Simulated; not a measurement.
The parent structure is a 12-atom supercell of Pd in the fcc (Cu type) structure (space group Fm-3m, No. 225) at its relaxed geometry.

```xyz
12
Lattice="0.0000 3.9428 3.9428 3.9428 -3.9428 3.9428 3.9428 3.9428 0.0000" Properties=species:S:1:pos:R:3 pbc="T T T"
Pd     0.0000     0.0000     0.0000
Pd     1.9714     1.9714     0.0000
Pd     1.9714     0.0000     1.9714
Pd     3.9428     1.9714     1.9714
Pd     3.9428     0.0000     3.9428
Pd     5.9141     1.9714     3.9428
Pd     0.0000     1.9714     1.9714
Pd     1.9714     3.9428     1.9714
Pd     1.9714     1.9714     3.9428
Pd     3.9428     3.9428     3.9428
Pd     3.9428     1.9714     5.9141
Pd     5.9141     3.9428     5.9141
```

Method: DFT with PBE, PAW potentials and a 420 eV plane-wave cutoff, without spin-orbit coupling.

Before the change:

| Property | Value |
|---|---|
| Mean distance from the defect site to its nearest host atoms | 2.79 Å |
| Pressure | 0.1 GPa |

One thing is altered: a neutral Fe on a Pd site, atoms relaxed at fixed cell, starting from a slightly rattled geometry.

Tabulated Pauling electronegativity and covalent radius: Pd 2.20, 1.39 Å; Fe 1.83, 1.32 Å.

Question: Estimate the effect on the mean distance from the defect site to its nearest host atoms.

Answer: The mean distance from the defect site to its nearest host atoms falls by 0.03 Å, from 2.79 Å to 2.76 Å.

Question: Estimate the effect on the largest displacement of a host atom from its site in the perfect cell.

Answer: The largest displacement of a host atom from its site in the perfect cell is 0.04 Å.

Question: What happens to the pressure?

Answer: The pressure falls by 1.97 GPa to -1.8 GPa.

Other magnetic orders, which the real material may have, were not ruled out. In so small a cell the defect repeats every few ångströms: this is an ordered compound, not a dilute defect. Spin-polarised in the final run: Fe on a Pd site; the other runs are not. The defect cell is spin-polarised and ends with 6.9 μB.
